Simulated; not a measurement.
A structure of (Cd,Mg)S alloy cell CdMgS2 (wurtzite start) off equilibrium:

```xyz
16
Lattice="8.2475 0.0000 0.0000 0.0000 7.1422 0.0000 0.0000 0.0000 6.6847" Properties=species:S:1:pos:R:3 pbc="T T T"
Mg     0.0000     2.3836    -0.0027
Mg     4.1237     2.3836    -0.0027
Cd     2.0619     5.9518    -0.0011
Cd     6.1856     5.9518    -0.0011
Cd     2.0619     1.1904     3.3413
Cd     6.1856     1.1904     3.3413
Mg     4.1237     4.7586     3.3396
Mg     0.0000     4.7586     3.3396
S      0.0000     2.4508     2.4597
S      4.1237     2.4508     2.4597
S      2.0619     5.8821     2.5710
S      6.1856     5.8821     2.5710
S      2.0619     1.2601     5.9134
S      6.1856     1.2601     5.9134
S      4.1237     4.6913     5.8020
S      0.0000     4.6913     5.8020
```

Method: PBE (plane waves to 420 eV, PAW). No spin–orbit coupling. Its k-point mesh 3×4×4, Fermi–Dirac width 0.01 eV.

### Question
What forces act on the atoms (eV/Å, in the order given), and what is the pressure?

### Answer
```json
[
 {"atom": "Mg1", "Fx": "0.000", "Fy": "0.038", "Fz": "-0.022"},
 {"atom": "Mg2", "Fx": "0.000", "Fy": "0.038", "Fz": "-0.022"},
 {"atom": "Cd3", "Fx": "0.000", "Fy": "-0.047", "Fz": "-0.039"},
 {"atom": "Cd4", "Fx": "0.000", "Fy": "-0.047", "Fz": "-0.039"},
 {"atom": "Cd5", "Fx": "0.000", "Fy": "0.047", "Fz": "-0.039"},
 {"atom": "Cd6", "Fx": "0.000", "Fy": "0.047", "Fz": "-0.039"},
 {"atom": "Mg7", "Fx": "0.000", "Fy": "-0.038", "Fz": "-0.022"},
 {"atom": "Mg8", "Fx": "0.000", "Fy": "-0.038", "Fz": "-0.022"},
 {"atom": "S9", "Fx": "0.000", "Fy": "-0.069", "Fz": "0.057"},
 {"atom": "S10", "Fx": "0.000", "Fy": "-0.069", "Fz": "0.057"},
 {"atom": "S11", "Fx": "0.000", "Fy": "0.082", "Fz": "0.003"},
 {"atom": "S12", "Fx": "0.000", "Fy": "0.082", "Fz": "0.003"},
 {"atom": "S13", "Fx": "0.000", "Fy": "-0.082", "Fz": "0.003"},
 {"atom": "S14", "Fx": "0.000", "Fy": "-0.082", "Fz": "0.003"},
 {"atom": "S15", "Fx": "0.000", "Fy": "0.069", "Fz": "0.057"},
 {"atom": "S16", "Fx": "0.000", "Fy": "0.069", "Fz": "0.057"}
]
```

Pressure: -0.22 GPa.
